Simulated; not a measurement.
**Note on Pt wires along [100]**

Levels: PBE (plane waves to 420 eV, PAW). Each body is periodic along its axis alone, with about 11 Å of vacuum beside it. Idealised models, cut from the bulk lattice. Each keeps the symmetry and period of its start, and lower forms weren't sought. No spin–orbit coupling.

| atoms a period | period (Å) | width (Å) | energy over the bulk (meV/atom) | ideal conductance (e²/h) |
|---|---|---|---|---|
| 9 | 2.65 | 6.5 | 819 | 30 |
| 13 | 4.04 | 7.4 | 1063 | 6 |
| 25 | 2.68 | 13.1 | 450 | 60 |

The energy over the bulk goes from 819 to 450 meV/atom as the share of surface atoms falls. Spread over a cylinder 2.5 Å wider than the nuclei (energy × atoms / period / circumference), it is a surface energy of 1.6 J/m² for the thinnest wire and 1.4 J/m² for the thickest; edges and the choice of radius enter both.

Modes grow with the section: 30 at 9 atoms a period and 60 at 25, or 8.8 and 6.4 for each atom per Å of length.
